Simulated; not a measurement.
## Report: diamond-structure Si (Fd-3m), uniaxial stress along [110]

Cell and atoms are relaxed with PBEsol to each stress (compression positive); bands and masses by r2SCAN with spin-orbit coupling, rigid bands (plane waves, PAW). Strains are changes of length against the unloaded cell.

Si is modelled in the cubic space group Fd-3m, origin choice 1 (No. 227), the diamond structure, Pearson symbol cF8. Conventional cell: a = b = c = 5.4337 Å, α = β = γ = 90.00°. Si on 8a sees 4 Si at 2.353 Å (tetrahedral). (Neighbours: up to the widest gap in distance over summed covalent radii, below 1.35, at either atom.)
(The calculation used a cell of 2 atoms; values per cell refer to that cell.)

```tsv
stress (GPa)	strain [110] (%)	strain [1−10] (%)	strain [00−1] (%)	gap (eV)	mean mₑ*
-9.00	6.85	-0.48	-2.90	closed	-
-5.40	3.75	-0.25	-1.47	0.330	0.32
-1.80	1.17	-0.08	-0.44	0.639	0.29
0	0	0	0	0.745	0.28
1.80	-1.12	0.08	0.41	0.630	0.28
5.40	-3.25	0.25	1.17	0.362	0.28
```

[110] is the direction of the load. Masses are conductivity masses at 300 K in electron masses, harmonic means over x, y and z. Closed means a gap under a few hundredths of an eV.

Q: From the two loads next to zero, find the Young modulus and the ratio of transverse to axial strain, taking [1−10].

A: Between -1.80 and 1.80 GPa the strain along [110] changes by -2.29 % and that along [1−10] by 0.16 %. The modulus is 3.60/0.0229 = 157 GPa and the ratio of the strains 0.07 (PBEsol, atoms relaxed).

Q: Is the response still linear at the largest tension?

A: The modulus predicts 5.72 % at -9.00 GPa; the table has 6.85 %, so the crystal is softer there.

Q: How fast does the gap move on either side of zero load?

A: Under tension, (0.639 − 0.745) eV over -1.80 GPa = 59 meV/GPa, or about -9.1 eV per unit strain; under compression, (0.630 − 0.745) eV over 1.80 GPa = -64 meV/GPa, or about 10 eV per unit strain. The two slopes part by 123 meV/GPa; gaps are resolved to about 0.01 eV, which allows 11 meV/GPa, so they differ, even in sign: the gap has a turning point near zero load. The gap closes at -9.00 GPa at this level.

Masses are those of dilute carriers in rigid bands with one relaxation time, without polarons. Third decimals of gaps are kept for the arithmetic. Every relaxation keeps the diamond-structure phase (space group Imma under this load), so a transition, a distortion that breaks the symmetry or fracture can't show. The smearing differs between some rows.
